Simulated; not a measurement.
# Smallest direct gap on the k points sampled of PbF4 (I4/mmm, No. 139) at several levels of theory

No measured value is used here.

| level (code) | value (eV) | cell (Å³/atom) |
|---|---|---|
| PBEsol | 2.34 | 15.54 |
| r²SCAN | 2.92 | 14.68 |
| G0W0@PBEsol | 4.84 | 14.48 |

At these levels the smallest gap is indirect and lower: PBEsol 2.10, r²SCAN 2.72, G0W0@PBEsol 4.63 eV. Computed values are for a static lattice. Levels without +SOC have no spin–orbit coupling; where heavier elements are present it shifts gaps, mostly down, and can invert bands.  G0W0@PBEsol: filled d or f shells below the valence bands can shift G0W0 gaps through exchange with them, which wasn't tested here. G0W0@PBEsol: a quasiparticle level at a band edge is in doubt. Values are at the level's own equilibrium cell; G0W0@PBEsol at the measured cell. Cutoffs differ between the levels. The program's density-functional and Hartree–Fock values are scalar-relativistic unless marked +SOC, with PAW data made under PBE.

The program is an electronic-structure code.
